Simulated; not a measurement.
Start of a relaxation of (GaN)7/(VN)7 rock salt (110) superlattice on MgO (GaN held in this type, which need not be the stable form):

```xyz
28
Lattice="3.0078 0.0000 0.0000 0.0000 4.2536 0.0000 0.0000 0.0000 20.6332" Properties=species:S:1:pos:R:3 pbc="T T T"
Ga     0.0000     0.0000     0.0000
N      0.0000     2.1268     0.0000
Ga     1.5039     2.1268     1.5159
N      1.5039     0.0000     1.5159
Ga     0.0000     0.0000     3.0318
N      0.0000     2.1268     3.0318
Ga     1.5039     2.1268     4.5477
N      1.5039     0.0000     4.5477
Ga     0.0000     0.0000     6.0636
N      0.0000     2.1268     6.0636
Ga     1.5039     2.1268     7.5796
N      1.5039     0.0000     7.5796
Ga     0.0000     0.0000     9.0955
N      0.0000     2.1268     9.0955
V      1.5039     2.1268    10.5693
N      1.5039     0.0000    10.5693
V      0.0000     0.0000    12.0010
N      0.0000     2.1268    12.0010
V      1.5039     2.1268    13.4327
N      1.5039     0.0000    13.4327
V      0.0000     0.0000    14.8643
N      0.0000     2.1268    14.8643
V      1.5039     2.1268    16.2961
N      1.5039     0.0000    16.2961
V      0.0000     0.0000    17.7277
N      0.0000     2.1268    17.7277
V      1.5039     2.1268    19.1594
N      1.5039     0.0000    19.1594
```

The numbers are results of PBE (plane waves to 420 eV, PAW), not measurements. Scalar-relativistic, without spin–orbit coupling; the runs are not spin-polarised. Its k-point mesh 12×9×2, Fermi–Dirac width 0.05 eV.

Held fixed: cell quantities a, b, angles; free forces relaxed under 0.02 eV/Å.

**Question.** What does it relax into, and how much energy is released?

**Answer.** The energy falls by 0.513 eV, and the end has space group Pmmm, which the start had and the run cannot lower.

```xyz
28
Lattice="3.0078 0.0000 0.0000 0.0000 4.2536 0.0000 0.0000 0.0000 20.6261" Properties=species:S:1:pos:R:3 pbc="T T T"
Ga     0.0000     0.0000     0.0499
N      0.0000     2.1268    -0.0208
Ga     1.5039     2.1268     1.4962
N      1.5039     0.0000     1.5245
Ga     0.0000     0.0000     3.0449
N      0.0000     2.1268     3.0267
Ga     1.5039     2.1268     4.5462
N      1.5039     0.0000     4.5462
Ga     0.0000     0.0000     6.0474
N      0.0000     2.1268     6.0657
Ga     1.5039     2.1268     7.5961
N      1.5039     0.0000     7.5678
Ga     0.0000     0.0000     9.0424
N      0.0000     2.1268     9.1131
V      1.5039     2.1268    10.7462
N      1.5039     0.0000    10.5405
V      0.0000     0.0000    12.0201
N      0.0000     2.1268    12.0445
V      1.5039     2.1268    13.4033
N      1.5039     0.0000    13.4282
V      0.0000     0.0000    14.8592
N      0.0000     2.1268    14.8592
V      1.5039     2.1268    16.3151
N      1.5039     0.0000    16.2902
V      0.0000     0.0000    17.6984
N      0.0000     2.1268    17.6739
V      1.5039     2.1268    18.9722
N      1.5039     0.0000    19.1779
```
